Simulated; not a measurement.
# Au, response to strain

Base system: Au in the fcc (Cu type) structure (space group Fm-3m, No. 225; relaxed with 0.1 eV smearing).

```
CELL_PARAMETERS angstrom
      0.00000     2.07894     2.07894
      2.07894     0.00000     2.07894
      2.07894     2.07894     0.00000
ATOMIC_POSITIONS crystal
  Au 0.00000 0.00000 0.00000
```

Cartesian axes are those of the cell as printed.

Strains are applied to the cell and any free atomic positions relax.

Method: Kohn–Sham DFT with the PBE functional, run with PAW and 420 eV plane waves, without spin-orbit coupling.

Notes on the quantities. energy relative to the base: free energy F; pressure: mean of the normal stresses, compression positive.

| change | energy relative to the base | pressure | volume per atom |
|---|---|---|---|
| base | 0 meV/atom | 0.0 GPa | 17.97 Å³ |
| tensor shear ε_xy = +2.00 % | +2.1 meV/atom | 0.2 GPa | 17.96 Å³ |
| tensor shear ε_xy = +1.43 % | +1.0 meV/atom | 0.1 GPa | 17.97 Å³ |
| tensor shear ε_xy = +1.14 % | +0.6 meV/atom | 0.1 GPa | 17.97 Å³ |
| tensor shear ε_xy = +0.29 % | 0.0 meV/atom | 0.0 GPa | 17.97 Å³ |
| tensor shear ε_xy = +0.57 % | +0.1 meV/atom | 0.0 GPa | 17.97 Å³ |
| tensor shear ε_xy = +1.71 % | +1.5 meV/atom | 0.2 GPa | 17.97 Å³ |
| tensor shear ε_xy = +0.86 % | +0.3 meV/atom | 0.0 GPa | 17.97 Å³ |

Stability against distortions was not tested.
